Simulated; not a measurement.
For NiAs-type CoSb, rVV10 (PAW) gives:

```
Item                         Value
------------------  --------------
lattice constant a         3.918 Å
c axis length              5.240 Å
bulk modulus B0            123 GPa
cohesive energy       4.21 eV/atom
formation enthalpy  -0.064 eV/atom
```

Problem. What does r²SCAN (plane waves, PAW) give for the same quantities?

Solution. 
- lattice constant a: 3.848 Å (decreases by 1.8 %)
- lattice parameter c: 5.154 Å (shrinks by 1.6 %)
- bulk modulus: 145 GPa (rises by 18 %)
- cohesive energy: 3.66 eV/atom (drops by 0.55 eV/atom)
- formation enthalpy: -0.034 eV/atom (moves by +0.030 eV/atom)

For comparison: formation enthalpy -0.217 ± 0.04 eV/atom (measured, 298 K, copied from a table, unchecked, not corrected to a static lattice; as tabulated in Wang et al. (2021), doi:10.1038/s41598-021-94550-5).

Changes are worked out from the printed values.

Unless a cell is named, each level is at its own relaxed cell (rVV10 17.41, r²SCAN 16.53 Å³/atom).

Levels without +SOC leave out spin–orbit coupling, which shifts energies and cells of such heavy elements.

The crystal itself was run without spin with rVV10, r²SCAN; a magnetic state was not tried in these runs.

The free Co atom behind the cohesive energies was set up with a moment of 1 μB with rVV10 and 3 μB with r²SCAN. The real atom's ground state is a quartet (3 μB), so the change in cohesive energy may partly reflect the different atomic states, not the functionals alone.

The program's density-functional and Hartree–Fock values are scalar-relativistic unless marked +SOC, with PAW data made under PBE.
